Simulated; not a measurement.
The reference is SiO2 in the CdI2 type structure (space group P-3m1, No. 164; a = 2.6699 Å, c = 4.5093 Å; a hypothetical phase, not in the database extracts checked; layered, stacked along the Cartesian z axis).

Perturbation: the layers are restacked (two layers a cell, second turned by 180° and shifted by a/√3 one way, start P6_3mc; a/√3 is a third of the long diagonal of a hexagonal layer's cell, and shifts in brackets are in units of the in-plane vectors) and relaxed.

Levels (PAW, earlier PAW set): PBEsol-D3(BJ) (420 eV, no spin-orbit coupling); r2SCAN (500 eV, spin-orbit coupling left out).

The geometry is relaxed with PBEsol-D3(BJ).

| Item | Result |
|---|---|
| PBEsol-D3(BJ) gap character | indirect, K–Γ (71 % along) → Γ |
| PBEsol-D3(BJ) band gap | 6.29 eV |
| PBEsol-D3(BJ) smallest direct gap | 6.53 eV |
| PBEsol-D3(BJ) width of the top valence band | 1.29 eV |

With r2SCAN at the same geometry, the gap character (in this cell's own zone, which can be folded) remains indirect, K–Γ (71 % along) → Γ; the band gap increases by 0.94 eV to 7.23 eV; the smallest direct gap grows by 0.925 eV, from 6.53 eV to 7.46 eV; the width of the top valence band hardly moves (1.29 eV against 1.30 eV).

Single points use the geometry relaxed with PBEsol-D3(BJ). No phonon test of stability was made. k-point labels follow each cell's own Brillouin zone.
